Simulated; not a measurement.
Worked calculations on one periodic cell of amorphous Al28O42Cu2: Al28O42Cu2, 72 atoms, volume 786.7 Å³, made by a melt-quench on the CHGNet potential and relaxed with DFT. O atoms were pushed apart under 1.9 Å during the dynamics, to hinder bonds among them. It is a model cell: composition and starting density were chosen by hand, and all elements were melted together. Cycles of charging were run to anneal it. Computed with PBE, scalar-relativistic without spin-orbit coupling (plane waves to 420 eV, PAW). Sampling: a 2×2×2 Γ-centred mesh; Fermi-Dirac width 0.02 eV; no spin polarisation. Its volume was relaxed, its shape was held as a cube, and it stands at a mean pressure of -0.1 GPa with stress components up to 1.7 GPa; the relaxation ran on the zone centre alone. Its density went from a set 3.28 to 3.28 g/cm³. The cell is small and was quenched far faster than a real film, so it is one sample of the glass.

Four energies for an added electron at PBE on the zone centre alone (charged cells in a uniform background, spin-polarised): neutral at the neutral geometry -52220.891 eV; charged at the neutral geometry -52211.503 eV; charged and relaxed -52211.685 eV; neutral at the charged geometry -52220.158 eV.

Task: Find the two relaxation energies and their sum, the reorganisation energy.

Result: On charging: -52211.503 − (-52211.685) = 0.182 eV. On discharging: -52220.158 − (-52220.891) = 0.733 eV. The sum is 0.915 eV. The carrier's level spreads over 13 of the 72 atoms' worth, so it counts as partly localised, most on one Al atom with neighbours O 1.86 Å, O 1.88 Å, O 1.89 Å, O 1.92 Å, O 1.96 Å (neutral geometry). The values are uncorrected: the image energy of a point charge in this cell, 2.84 × 14.40 / (2 × 9.2) = 2.2 eV before screening, is screened by electrons alone at the fixed geometry and by ions too after relaxing, and the carrier can be spread before it relaxes, so the term on charging can be off by up to that value times 1/ε∞, some tenths of an eV. The term on discharging compares two neutral cells, so it is touched only through the geometry. PBE's self-interaction favours spread-out carriers, so a hybrid can localise more.

Four energies for a hole at PBE on the zone centre alone (charged cells in a uniform background, spin-polarised): neutral at the neutral geometry -52220.891 eV; charged at the neutral geometry -52228.457 eV; charged and relaxed -52229.160 eV; neutral at the charged geometry -52220.373 eV.

Task: Find the two relaxation energies and their sum, the reorganisation energy.

Result: On charging: -52228.457 − (-52229.160) = 0.703 eV. On discharging: -52220.373 − (-52220.891) = 0.518 eV. The sum is 1.221 eV. The carrier's level spreads over 43 of the 72 atoms' worth, more than half of the cell, so it is largely spread out, with its largest share on one Cu atom with neighbours O 2.19 Å, O 2.34 Å, Al 2.39 Å (neutral geometry). The values are uncorrected: the image energy of a point charge in this cell, 2.84 × 14.40 / (2 × 9.2) = 2.2 eV before screening, is screened by electrons alone at the fixed geometry and by ions too after relaxing, and the carrier can be spread before it relaxes, so the term on charging can be off by up to that value times 1/ε∞, some tenths of an eV. The term on discharging compares two neutral cells, so it is touched only through the geometry. PBE's self-interaction favours spread-out carriers, so a hybrid can localise more.
